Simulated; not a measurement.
A stack in vacuum: In-slab (1×1; four close-packed In layers in fcc stacking, an idealised form, as bulk In is tetragonal) on GaN-ML (1×1), started at antiparallel, shifted by (1/3,2/3) (facing In atop Ga, held by symmetry; GaN-ML a predicted or substrate-bound sheet, here free; layers strained to one cell); the local minimum reached from a spacing of 3.1 Å, and another start can end elsewhere.

All values below come from PBE+D3(BJ) (plane waves to 420 eV, PAW). Scalar-relativistic, without spin–orbit coupling. Its k-point mesh 15×15×1, Fermi–Dirac width 0.05 eV. A dipole correction is on.

### Question
Predict its spacing, binding and band alignment.

### Answer
The gap between facing atomic planes is 3.38 Å and the step of the vacuum level across the stack (top less bottom) comes out as -0.23 eV. The in-plane strain of In-slab against the same thin slab relaxed alone is -3.1 %, the interaction energy of the frozen layers is -25.4 meV/Å² and the interaction energy without the D3 term at this geometry is -2.2 meV/Å². The work functions of the lower and upper faces is 4.04 and 3.82 eV and the electron and hole barriers of GaN-ML, by shifting the isolated sheet's edges rigidly with the potential inside it is 0.73 and 1.45 eV. The work function of the free In-slab face is 3.85 eV. The electron barrier by the Schottky–Mott rule, from the layers frozen as in the stack is 0.88 eV.
